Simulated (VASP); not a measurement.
BN: stress against strain

BN (zinc blende, F-43m, 5.896 Å³/atom and stress up to 0.06 GPa in the relaxed cell, cube axes along x, y and z) under an equal strain ε along x and y, with z held. r2SCAN in VASP (plane waves, PAW), 600 eV, 14×14×14 Γ-centred mesh, Gaussian smearing 0.05 eV; ions are relaxed, or left where forces stay under 0.02 eV/Å, within the symmetry of each cell. Stress is positive for a compressed cell.

Here s stands for strain and y for stress xx.

```csv
strain (%),stress xx (GPa)
-1.50,15.98
-1.00,10.46
-0.50,5.16
0.00,0.06
0.50,-4.82
1.00,-9.51
1.50,-14.02
3.00,?
```

Question: Fit y against s with a straight line, and predict the withheld value at s = 3.00.

Answer: Means: s 0, y 0.473. About the means, the sum of products is -69.960 and the sum of squares of s is 7.0000; the slope is their ratio. Least squares gives y = 0.473 - 9.9943·s. Residuals (row less fit): 0.516, -0.007, -0.310, -0.413, -0.296, 0.011, 0.498; standard error 0.417 (degrees of freedom: 5). The slope gives the elastic constants C11 + C12 = 999 ± 16 GPa (± standard error of the fit, which holds the terms cut off). At the withheld row, y = 0.473 - 9.9943 × 3.0 = -29.510 GPa. The calculation gives -26.45 GPa, 3.060 GPa above the prediction (7.2 % of the range of y in the table). The row lies outside the fitted rows, so this is an extrapolation. From the scatter of the fitted rows alone, a prediction at this place has a standard error of 0.650 GPa, so the miss is 4.7 times that.

A polynomial of degree 2 through the 12 other runs of the series gives -26.29 there, so most of the miss is curvature that the fit leaves out. Rows are the converged runs of the series near zero and its far end, less any whose ions stayed unrelaxed beside relaxed ones; series whose fitted rows scatter by over a few per cent of the range, as at a crossing or softening among them, aren't shown in this form. Most that stay on the fit to the last digits aren't either.
